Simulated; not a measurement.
```xyz
25
Lattice="6.3467 0.0000 0.0000 -3.1734 5.4964 0.0000 0.0000 0.0000 31.5100" Properties=species:S:1:pos:R:3 pbc="T T T"
S     -1.0662     5.5116     8.6095
S      2.1330     3.6640     8.6095
S     -1.0667     1.8172     8.6095
Sn     0.0000     0.0000    10.1083
Sn     0.0000     3.6643    10.0779
Sn     3.1734     1.8321    10.1078
S      0.8711     2.1388    13.1651
S      0.8856     5.1815    13.1651
S     -1.7567     3.6726    13.1651
Sc     2.6342     3.6400    14.3906
Sc     5.0086     1.3951    14.3906
Sc     0.0000     3.6643    15.1349
Sc     1.8772     0.4613    14.3906
Sc     1.5769     4.6460    17.4472
Sc     3.1734     1.8321    17.0649
Sc    -1.6387     4.5391    17.4472
Sc     0.0617     1.8077    17.4472
Sc     3.1734     3.6643    19.9681
Sc     4.7600     0.9161    19.9681
Sc     0.0000     3.6643    19.9600
Sc     1.5867     0.9161    19.9681
Sc     1.5867     4.5804    22.4819
Sc     3.1734     1.8321    22.6390
Sc    -1.5867     4.5804    22.4819
Sc     0.0000     1.8321    22.4819
```

Level of theory: PBE+D3(BJ) (plane waves to 420 eV, PAW). No spin–orbit coupling. Its k-point mesh 6×6×1, Fermi–Dirac width 0.05 eV. A dipole correction is on.

### Question
Name the layers and their stacking, and give its binding and work functions.

### Answer
Sc-slab (2×2) on SnS2 (√3×√3), started at antiparallel, no shift (SnS2 octahedral (1T); layers strained to one cell); the local minimum reached from a spacing of 2.9 Å, and another start can end elsewhere. The contact has reacted: in the relaxation the upper sulfur layer came away from the tin and bonded to the scandium, so the sheet is no longer intact SnS2.
The step of the vacuum level across the stack (top less bottom) is -2.20 eV, the in-plane strain of Sc-slab against the same thin slab relaxed alone is -2.0 % and the interaction energy of the frozen layers is -500.0 meV/Å². It is counted against the torn sheet and the distorted slab, each frozen as in the stack, so it is not the binding energy of an intact SnS2 sheet. The interaction energy without the D3 term at this geometry is -459.7 meV/Å². The work functions of the lower and upper faces is 5.89 and 3.69 eV and the estimate of the barrier from a rigid shift of the sheet's edges is withheld, since binding this strong or this close can mix the sheet's bands with the metal's. The Sc-slab alone, frozen as in the stack, has a work function of 3.65 eV at the face that meets the sulfur. A Schottky–Mott barrier has no meaning here, since the torn sheet alone has no gap.
